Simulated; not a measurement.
Start of a relaxation of Zn(O,Se) alloy cell Zn4O3Se (wurtzite start), prepared with a machine-learned potential:

```yaml
crystal:
  lattice:
    - [7.10631, -0.00063, 0.00025]
    - [-0.00051, 6.00466, -0.00005]
    - [0.00018, -0.00006, 5.50965]
  atoms:
    - { symbol: Zn, position: [0.04185, 0.34908, 0.01667] }
    - { symbol: Zn, position: [0.45825, 0.34948, 0.01699] }
    - { symbol: Zn, position: [0.24935, 0.84305, 0.01044] }
    - { symbol: Zn, position: [0.74943, 0.77138, 0.93516] }
    - { symbol: Zn, position: [0.24965, 0.15705, 0.51059] }
    - { symbol: Zn, position: [0.75011, 0.22772, 0.43535] }
    - { symbol: Zn, position: [0.45784, 0.65076, 0.51653] }
    - { symbol: Zn, position: [0.04176, 0.65033, 0.51692] }
    - { symbol: O, position: [0.03055, 0.34040, 0.38093] }
    - { symbol: O, position: [0.46895, 0.34046, 0.38149] }
    - { symbol: O, position: [0.24960, 0.84255, 0.38026] }
    - { symbol: Se, position: [0.75004, 0.81862, 0.38295] }
    - { symbol: O, position: [0.24997, 0.15784, 0.88019] }
    - { symbol: Se, position: [0.74980, 0.18083, 0.88274] }
    - { symbol: O, position: [0.46841, 0.65958, 0.88102] }
    - { symbol: O, position: [0.03048, 0.65916, 0.88133] }
```

Calculation: PBE (plane waves to 420 eV, PAW). Scalar-relativistic, without spin–orbit coupling. Its k-point mesh 3×4×4, Fermi–Dirac width 0.01 eV.

Held fixed: nothing of the cell; free forces relaxed under 0.03 eV/Å.

**Question.** What does it relax into, and how much energy is released?

**Answer.** The energy falls by 0.084 eV, and the end has space group Pmc2_1.

```yaml
crystal:
  lattice:
    - [7.02359, -0.00006, 0.00007]
    - [-0.00003, 5.91856, 0.00006]
    - [0.00004, 0.00005, 5.57805]
  atoms:
    - { symbol: Zn, position: [0.03901, 0.35268, 0.02106] }
    - { symbol: Zn, position: [0.46050, 0.35267, 0.02105] }
    - { symbol: Zn, position: [0.24975, 0.84617, 0.01597] }
    - { symbol: Zn, position: [0.74975, 0.76965, 0.93403] }
    - { symbol: Zn, position: [0.24975, 0.15362, 0.51598] }
    - { symbol: Zn, position: [0.74975, 0.23013, 0.43404] }
    - { symbol: Zn, position: [0.46051, 0.64713, 0.52104] }
    - { symbol: Zn, position: [0.03900, 0.64711, 0.52105] }
    - { symbol: O, position: [0.02664, 0.33518, 0.37949] }
    - { symbol: O, position: [0.47287, 0.33518, 0.37948] }
    - { symbol: O, position: [0.24975, 0.83581, 0.38279] }
    - { symbol: Se, position: [0.74976, 0.81479, 0.37090] }
    - { symbol: O, position: [0.24975, 0.16398, 0.88280] }
    - { symbol: Se, position: [0.74976, 0.18499, 0.87094] }
    - { symbol: O, position: [0.47286, 0.66461, 0.87947] }
    - { symbol: O, position: [0.02663, 0.66461, 0.87948] }
```
